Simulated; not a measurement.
## ZnS: response to strain

The parent structure is ZnS in the wurtzite structure (space group P6_3mc, No. 186; a = 3.7822 Å, c = 6.2077 Å). Axes: x lies along a and z along c of the hexagonal cell.

Strains are applied to the cell and any free atomic positions relax.

Method: PBEsol, no SOC.

Notes on the quantities. energy relative to the base: free energy F.

| change | energy relative to the base | hole mass | volume per atom |
|---|---|---|---|
| base | 0 meV/atom | – | 19.23 Å³ |
| uniaxial strain ε_xx = −3.00 % | +7.1 meV/atom | 0.17 mₑ along x, 1.8 mₑ along y, 1.5 mₑ along z (at Γ) | 18.65 Å³ |
| uniaxial strain ε_xx = −2.40 % | +4.5 meV/atom | 0.17 mₑ along x, 1.6 mₑ across (at Γ) | 18.76 Å³ |
| uniaxial strain ε_xx = −1.80 % | +2.5 meV/atom | 0.17 mₑ along x, 1.6 mₑ across (at Γ) | 18.88 Å³ |
| uniaxial strain ε_xx = −1.20 % | +1.1 meV/atom | 0.18 mₑ along x, 1.6 mₑ across (at Γ) | 18.99 Å³ |
| uniaxial strain ε_xx = −0.60 % | +0.3 meV/atom | – | 19.11 Å³ |

The levels and masses belong to the bands next to the band gap. Masses are band curvatures over ±0.01 Å⁻¹ around the edge. Stability against distortions was not tested.
